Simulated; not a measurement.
The starting structures come from a database of crystals and need not be the phases stable at ambient conditions.

 Where the default PAW files enter, the runs use the earlier of the program's two default sets.

Given:

```
CELL_PARAMETERS angstrom
      4.63327     0.00000     0.00000
     -2.31663     4.01253     0.00000
      0.00000     0.00000     7.60243
ATOMIC_POSITIONS crystal
  Cd 0.33333 0.66667 0.00036
  Cd 0.66667 0.33333 0.50036
  Te 0.33333 0.66667 0.37464
  Te 0.66667 0.33333 0.87464
```

Space group of this cell: P6_3mc, wurtzite. The cell is taken as given.

The numbers are results of r2SCAN (plane waves, PAW), not measurements.

The current runs along the normal of the first two printed vectors; no spin-orbit coupling. Scaled by the factor s: both lengths across the current (ions clamped). Meshes 12×12×4 and 12×12 across the current in all rows.

```json
[
 {"s": "0.98", "mean pressure (GPa)": "1.7", "band gap (eV)": "1.30"},
 {"s": "1.00", "mean pressure (GPa)": "0.0", "band gap (eV)": "1.20"},
 {"s": "1.02", "mean pressure (GPa)": "-1.5", "band gap (eV)": "?"}
]
```

### Question
Take the slope of the band gap against ln s from the two given rows, extrapolate to s = 1.02, and say what the run there gives.

### Answer
Slope = (1.30 − 1.20) / ln 0.98 = -4.95 eV. The line gives 1.20 + (-4.95) × ln 1.02 = 1.10 eV. The run gives 1.09 eV, about 0.01 eV under the line, which is no more than the rounding of the printed gaps can resolve.
